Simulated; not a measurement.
Starting structure for a constructed model of the (110) surface of bcc Nb, a cell of two sites (a+b, b-a) layer of Pb, one a cell, on the site that continues the host's stacking (bottom of the slab: a bare face, its two planes held).

```
CELL_PARAMETERS angstrom
      1.91155     2.70334     0.00000
     -3.82309     2.70334     0.00000
      0.00000     0.00000    30.50000
ATOMIC_POSITIONS crystal
  Nb 0.50000 0.00000 0.26283
  Nb 0.00000 0.50000 0.26283
  Nb 0.00000 0.00000 0.33958
  Nb 0.50000 0.50000 0.33958
  Nb 0.50000 0.00000 0.41634
  Nb 0.00000 0.50000 0.41634
  Nb 0.00000 0.00000 0.49310
  Nb 0.50000 0.50000 0.49310
  Nb 0.50000 0.00000 0.56986
  Nb 0.00000 0.50000 0.56986
  Nb 0.00000 0.00000 0.64662
  Nb 0.50000 0.50000 0.64662
  Pb 0.50000 0.00000 0.73717
```

These are PBE (plane waves to 420 eV, PAW) values and carry that method's errors.

Model: 13-atom slab, 14.5 Å thick at the start, 11x8x1 mesh, Fermi-Dirac 0.1 eV, dipole correction, 4 atoms held, the rest relaxed; start symmetry kept, larger cells not searched; no spin, no spin-orbit, no U. Held atoms (counted from 1): 1, 2, 3, 4.

Task: Which atoms move most when this structure relaxes, how far, and what energy is gained?

Result: the energy falls by 0.086 eV. It is one candidate, not shown to be the stable structure of the face. Moves over a fifth of the largest (Å, atoms counted from 1):

| atom | Δx | Δy | Δz |
|---|---|---|---|
| Pb13 | 0.00 | 0.00 | -0.27 |
| Nb11 | 0.00 | 0.00 | -0.07 |

Path of the relaxation:

```json
[
 {"step": "1", "E − E_final (eV)": "0.086", "largest force component (eV/Å)": "0.672"},
 {"step": "2", "E − E_final (eV)": "0.009", "largest force component (eV/Å)": "0.184"},
 {"step": "3", "E − E_final (eV)": "0.004", "largest force component (eV/Å)": "0.107"},
 {"step": "4", "E − E_final (eV)": "0.000", "largest force component (eV/Å)": "0.014"},
 {"step": "5", "E − E_final (eV)": "0.000", "largest force component (eV/Å)": "0.014"}
]
```
